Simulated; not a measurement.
Base system: HfO₂ in the fluorite structure (space group Fm-3m, No. 225; a = 5.0438 Å).

The other end (x = 1) is ZrO₂ in the fluorite structure (space group Fm-3m, No. 225): 10.82 Å³/atom, gap 3.33 eV; this end may not be an ambient phase.

Calculations: PBEsol, without spin-orbit coupling.

For the base:

The band gap is 3.69 eV and the volume per atom is 10.69 Å³.

Now apply this change: a fraction x = 0.75 of the Hf sites is given to Zr, ordered in a cell of 12 atoms (starting symmetry P4/mmm) and fully relaxed.

Starting cell:

```xyz
12
Lattice="0.0000 -2.5295 -2.5295 0.0000 -2.5295 2.5295 -10.1181 0.0000 0.0000" Properties=species:S:1:pos:R:3 pbc="T T T"
Zr     0.0000     0.0000     0.0000
Zr    -7.5885    -2.5295     0.0000
Hf    -5.0590    -2.5295    -2.5295
Zr    -2.5295    -2.5295     0.0000
O     -8.8533    -1.2648    -1.2648
O     -6.3238    -1.2648     1.2648
O     -3.7943    -1.2648    -1.2648
O     -1.2648    -3.7943    -1.2648
O     -6.3238    -1.2648    -1.2648
O     -3.7943    -1.2648     1.2648
O     -1.2648    -1.2648    -1.2648
O     -8.8533    -1.2648     1.2648
```

**Question.** What happens to the band gap?

**Answer.** The band gap falls by 0.38 eV, from 3.69 eV to 3.31 eV.

**Question.** Predict the new mean first-shell distances.

**Answer.** The mean first-shell distances amounts to Hf–O 2.186 Å (end compound 2.184 Å), Zr–O 2.192 Å (end compound 2.193 Å).

**Question.** What happens to the gap character?

**Answer.** The gap character (in this cell's own zone, which can be folded) amounts to indirect, M → Γ.

These are small ordered cells, not random alloys; other orderings at the same x differ. With Hf present, leaving out spin-orbit coupling can change the band edges. Stability against distortions was not tested. This is not the structure that HfO2 has at room temperature and ambient pressure. This is not the structure that ZrO2 has at room temperature and ambient pressure. Labels are those of the standard path for the cell's own space group.
